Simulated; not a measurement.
Consider this model of amorphous Ga30O45.

```
Ga2O3
1.0
    9.86781     0.00000     0.00000
    0.00000     9.86781     0.00000
    0.00000     0.00000     9.86781
Ga O
30 45
Cartesian
  1.20740   6.41766   4.86069
  3.07979   7.61067   1.67612
  2.19805   2.03624   4.53371
  9.06448   6.44074   7.54735
  4.47189   7.17368   8.06516
  7.03561   2.65548   9.18109
  2.49984   9.55059   9.20777
  2.62650   9.16299   6.01683
  0.06761   8.20874   0.20891
  6.38356   5.14147   1.42236
  3.76533   2.73713   8.64754
  4.97197   4.10107   6.59081
  8.84322   6.59550   2.74552
  8.58465   2.67966   2.09769
  9.29232   1.93903   5.08238
  7.63222   9.49422   2.77048
  4.19156   6.58013   4.82307
  9.58057   0.41645   8.18097
  0.69748   9.13581   3.31532
  5.15409   0.27961   1.37048
  7.03383   7.83572   0.04151
  6.49666   4.25114   4.14064
  7.52934   9.16076   6.03981
  1.80427   4.31642   6.61197
  1.52020   4.52404   2.15817
  5.37531   1.10148   4.83305
  4.14773   2.96140   2.16416
  9.62868   3.86876   9.19156
  2.21321   5.89073   9.12413
  5.45716   0.25713   8.22583
  0.40833   5.64157   6.31425
  0.95490   2.88206   5.66353
  4.07822   7.36257   3.19523
  3.78715   5.49225   7.95959
  5.21515   4.36291   2.67726
  7.37613   5.54500   3.02536
  3.41685   2.97222   0.51750
  1.49003   4.16606   8.53273
  8.22577   3.01849   3.95369
  2.53825   3.23516   3.13547
  3.08334   7.68550   9.29383
  8.04789   7.47130   6.39913
  3.45500   0.75023   5.04305
  5.07558   1.46203   2.81065
  6.09495   1.09346   9.75981
  8.81286   2.19031   8.72991
  0.49147   5.66801   3.30370
  5.60169   3.26331   8.17602
  3.99622   7.87921   6.28157
  2.73635   5.40163   5.15970
  5.80979   8.33730   8.49154
  1.52149   9.55911   7.41668
  6.75741   9.74306   4.36234
  8.46355   8.84963   8.93445
  5.61713   5.47105   5.45860
  0.71520   1.00431   3.92880
  3.71127   0.84407   8.36075
  8.88044   8.29947   3.55607
  6.39947   8.78817   1.59599
  5.69516   2.91681   5.20536
  0.60064   6.88419   8.82173
  2.49045   5.74478   1.14001
  5.94976   6.30222   0.15148
  8.58665   7.13165   1.01069
  8.64623   0.87778   1.95191
  0.11165   3.68413   1.23900
  1.22667   8.15377   1.83880
  6.10502   0.47443   6.57672
  8.87858   0.63911   6.35427
  0.78771   0.12906   9.77806
  3.33657   3.17975   6.83169
  7.26225   3.49365   0.97189
  8.36174   4.95105   8.42982
  3.48509   9.46572   1.11998
  1.57267   8.23034   4.73298
```

Methods: PBE, scalar-relativistic without spin-orbit coupling; HSE06, scalar-relativistic without spin-orbit coupling. Neutral PBE cell, which sets geometry, pressure and energy: sampling: a 2×2×2 Γ-centred mesh; Fermi-Dirac width 0.02 eV; no spin polarisation. Exact exchange is cut at the faces of this 10 Å cell, which leaves hybrid gaps a finite-size error.

The cell was made by melting and quenching with the CHGNet potential and then relaxed with DFT. O atoms were pushed apart under 1.9 Å during the dynamics, to hinder bonds among them. It is the lowest in DFT energy of 2 quenches. It is a model cell: composition and starting density were chosen by hand, and all elements were melted together. No dispersion term was used. Its density started from a set value of 4.86 and ended at 4.86 g/cm³. Cooling (nominally 88 K/ps over its main leg) ran many orders faster than in experiment, which tends to leave more defects and strain. A cell of this size samples the disorder only roughly. The volume was held where the preparation left it.

Give the pressure, the energy against reference phases and the spacing of the highest filled and lowest empty levels.


```yaml
Pressure on a 2×2×2 Γ-centred mesh: 6.0 kbar
Largest force and stress component on that mesh (the relaxation ran on the zone centre alone): 0.04 eV/Å and 2.1 GPa
Energy relative to beta Ga2O3 (lowest mix at this level among the phases computed, not always the ambient ones): 0.145 eV/atom
Level gap on a 2×2×2 Γ-centred mesh (PBE): 1.46 eV
Level gap at the zone centre (PBE): 1.48 eV
Level gap at the zone centre (HSE06): 3.16 eV
Distance between the nearest levels spread over more than a fifth of the atoms or a third of the atoms of their main element (six at least) (PBE, zone centre): 2.07 eV
```

At PBE and the zone centre, how localised are the states just below and above the Fermi level (participation number: the atoms over which a state spreads)?

The highest filled state is spread over 3.9 atoms' worth, largest on O73, with weights by element (charge in smoothed Voronoi cells) O 0.95, Ga 0.05. The lowest empty state is spread over 68.0 atoms' worth, largest on Ga15, with weights by element (charge in smoothed Voronoi cells) O 0.53, Ga 0.47.

At PBE the levels at the filled edge of the gap are localised (band-tail or defect states), and the nearest spread-out levels lie 2.1 eV apart at the zone centre.

Bonds are counted up to Ga-Ga 2.68 Å, Ga-O 2.38 Å, O-O 1.58 Å. Two cations that share two anions don't count as bonded, nor two that share one unless they lie closer than Ga-Ga 2.61 Å.
